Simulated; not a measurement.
The reference is WTe2 (space group Fm-3m, No. 225; a = 6.569 Å; a hypothetical phase, not in the database extracts checked).

Now apply this change: full substitution Te → I; the structure is relaxed again.

Levels (PAW, earlier PAW set): PBEsol (420 eV, no spin-orbit coupling); HSE06 (420 eV, no spin-orbit coupling); PBEsol+SOC (420 eV, with spin-orbit coupling); HSE06+SOC (420 eV, noncollinear with spin-orbit coupling).

One geometry, relaxed with PBEsol, under each level:

| level | band gap | lowest conduction level above the VBM at special points | electron mass | pressure |
|---|---|---|---|---|
| PBEsol | 0.57 eV | L 0.75 eV; X 0.88 eV; U 0.93 eV; Γ 2.42 eV | 0.63 mₑ along k, 0.78 mₑ across (off the special points) | 0.00 GPa |
| HSE06 | ___ | ___ | – | – |
| PBEsol+SOC | 0.62 eV | L 0.82 eV; X 0.97 eV; U 0.98 eV; K 0.98 eV | 0.67 mₑ along k, 0.83 mₑ across (off the special points) | 0.85 GPa |
| HSE06+SOC | ___ | ___ | – | – |

Question: Give the withheld HSE06 and HSE06+SOC results.

Answer: 
- HSE06, band gap: 1.65 eV
- HSE06, lowest conduction level above the VBM at special points: L 1.97 eV; X 2.14 eV; U 2.11 eV; Γ 3.37 eV
- HSE06+SOC, band gap: 1.68 eV
- HSE06+SOC, lowest conduction level above the VBM at special points: L 2.02 eV; X 2.20 eV; U 2.14 eV; Γ 2.80 eV

Single points use the geometry relaxed with PBEsol. The hybrid gap comes from the SCF mesh plus the semilocal run's edge points and a few special points and is an upper bound. The spin-orbit shifts are approximate. With I and W present, leaving out spin-orbit coupling can change the band edges. Effective masses come from finite differences of ±0.01 Å⁻¹. Along k means along the line from Γ to the band edge. Stability against distortions was not tested. As relaxed here, WI2 is a hypothetical phase, not in the database extracts checked. The runs without spin-orbit coupling are not spin-polarised. WTe2 has a high density of states at the Fermi level and may be magnetic at this level.
